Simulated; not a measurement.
Take Nb in the bcc (W type) structure (space group Im-3m, No. 229; a = 3.311 Å; relaxed with 0.1 eV smearing) as the base. Axes: x, y, z lie along the cube axes.

(Cell as relaxed with PBE.)

Levels (PAW, earlier PAW set): PBE (420 eV, spin-orbit coupling left out); PBEsol (420 eV, no spin-orbit coupling).

Each level relaxes its own structure.

```csv
base,PBE,PBEsol
volume per atom,18.16 Å³,17.53 Å³
lattice parameter a,3.311 Å,3.273 Å
band gap,zero,zero
```

It is then changed as follows: biaxial strain −0.59 %, plane normal [001], relaxed out of plane (Cartesian); in-plane vectors clamped, the third vector and the atoms free.

| quantity | PBE | PBEsol |
|---|---|---|
| mean in-plane stress (compression positive) | +1.4 GPa | … |
| shortest interatomic distance | 2.863 Å | … |

Q: What does PBEsol give?

A: 
- mean in-plane stress (compression positive), PBEsol: +1.5 GPa
- shortest interatomic distance, PBEsol: 2.829 Å

PBE's in-plane stress lies 0.1 GPa below PBEsol's; PBE's shortest interatomic distance lies 0.0334 Å above PBEsol's (1.2 %). Neither level is exact; PBEsol is the comparison here, not a measurement.

No phonon test of stability was made. The final runs are not spin-polarised.
